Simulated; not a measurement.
## KCl: strain along the normal

KCl (rock salt, Fm-3m, 32.484 Å³/atom at rest) under an equal strain ε in the (001) plane with the normal axis free, as in a coherent film. PBE in a plane-wave DFT program (PAW, default set), 420 eV, 9×9×9 Γ-centred mesh, Fermi-Dirac smearing 0.05 eV; ions are relaxed within the symmetry of each cell.

Here s stands for strain and y for normal strain.

```csv
strain (%),normal strain (%)
-3.00,?
-1.50,0.54
-1.00,0.36
-0.50,0.18
0.00,0.00
0.50,-0.17
1.00,-0.34
1.50,-0.51
```

The 7 complete rows are fitted with a straight line, y against s. Means: s 0, y 0.009. About the means, the sum of products is -2.4500 and the sum of squares of s is 7.0000; the slope is their ratio. Least squares gives y = 0.009 - 0.3500·s. Residuals (row less fit): 0.006, 0.001, -0.004, -0.009, -0.004, 0.001, 0.006; standard error 0.006 (degrees of freedom: 5). The slope, -0.35 ± 0.00, is the elastic response of the normal axis, −2C12/C11 for this plane.

**Question.** Estimate the missing y (s = -3.00); what did the run itself give?

**Answer.** y = 0.009 - 0.3500 × (-3.0) = 1.059%. The calculation gives 1.11%, 0.051% above the prediction (3.1 % of the range of y in the table). The row lies outside the fitted rows, so this is an extrapolation. From the scatter of the fitted rows alone, a prediction at this place has a standard error of 0.010%, so the miss is 5.1 times that.

One order more, fitted to all 13 runs of the series, follows each within 0.01, so the miss is the next term of a smooth law. Rows are the converged runs of the series near zero and its far end; series whose fitted rows scatter by over a few per cent of the range, as at a crossing or softening among them, aren't shown in this form. Most that stay on the fit to the last digits aren't either.
